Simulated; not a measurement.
Take GaAgSe₂ in the chalcopyrite structure (space group I-42d, No. 122; a = 5.917 Å, c = 11.103 Å) as the base.

Calculations: PBEsol, scalar-relativistic without spin-orbit coupling.

Before the change:

| Property | Value |
|---|---|
| Valence-band top at Γ | 0.00, -0.24, -0.24 eV |
| Density | 5.73 g/cm³ |

Now apply this change: full substitution Se → S, then cell and atoms are relaxed.

Problem. How does this affect the valence-band top at Γ and density?

Solution. The valence-band top at Γ (three highest levels, from the VBM) changes from 0.00, -0.24, -0.24 eV to 0.00, -0.26, -0.26 eV; the density shrinks by 0.946 g/cm³ (5.73 g/cm³ → 4.79 g/cm³).

The levels and masses belong to the bands next to the band gap. Whether these cells are dynamically stable was not tested.
